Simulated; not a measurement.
Structures of equal composition on the (000-1) surface of wurtzite AlN (N plane on top): 2x2 Si adatom at H3; 2x2 Si adatom at T4. The slabs share one bottom face, and each structure is named by its start. These are constructed structures in small cells; real faces may alloy, dewet or reconstruct in larger ones, and not all known structures of the face are among them. Slabs of about 13 Å, Fermi-Dirac smearing of 0.025 eV. Bottom of the slabs: H caps. Relaxed from the named starts with such symmetry as they have, on meshes of like density; energies extrapolated to zero smearing; spin only where a row says so; no spin-orbit coupling, no U. Brackets mark spin-polarised runs, whose order is one that fits the cell. Where a second, spin-polarised start was run, the lower counts.

These are r2SCAN, at the PBE geometry (plane waves to 500 eV, PAW) values and carry that method's errors.

Order them by energy per 1x1 cell (lowest first) at the level r2SCAN, at the PBE geometry.

2x2 Si adatom at H3 (0.000 eV [spin, 1.0 μB a cell], gap 0.85 eV on the mesh), 2x2 Si adatom at T4 (0.392 eV (3 N–Si bonds formed) [spin, 1.0 μB a cell], a narrow gap of 0.11 eV by band count)
